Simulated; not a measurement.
Take BaTiO3 (space group P4mm, No. 99) as the base.

```
BaTiO3
1.0
    3.97275     0.00000     0.00000
    0.00000     3.97275     0.00000
    0.00000     0.00000     4.11229
Ti Ba O
1 1 3
Direct
  0.50000   0.50000   0.45228
  0.00000   0.00000   0.93419
  0.50000   0.50000   0.89527
  0.50000   0.00000   0.41213
  0.00000   0.50000   0.41213
```

Cartesian axes are those of the cell as printed.

Computed with r2SCAN (plane waves to 500 eV, PAW, spin-orbit coupling left out), earlier PAW set.

For the base:

The band gap is 2.23 eV and the smallest direct gap is 2.70 eV.

The change: the cell is stretched by 4.80 % along y with no lateral relaxation; the atoms relax in the strained cell with the symmetry held at Pmm2, so they move only along z and the polarisation can't turn towards the stretched y axis.

### Question
Estimate the effect on the band gap, energy relative to the base, largest internal atomic displacement and smallest direct gap.

### Answer
The band gap decreases by 0.09 eV (2.23 eV → 2.14 eV); the energy grows by 24 meV/atom; the largest internal atomic displacement is 0.019 Å; the smallest direct gap drops by 0.11 eV to 2.59 eV.

Whether these cells are dynamically stable was not tested; free of the symmetry, the stretched cell may polarise along y and end lower in energy, with other displacements and gaps. All final runs are without spin polarisation.

The program is a first-principles code.
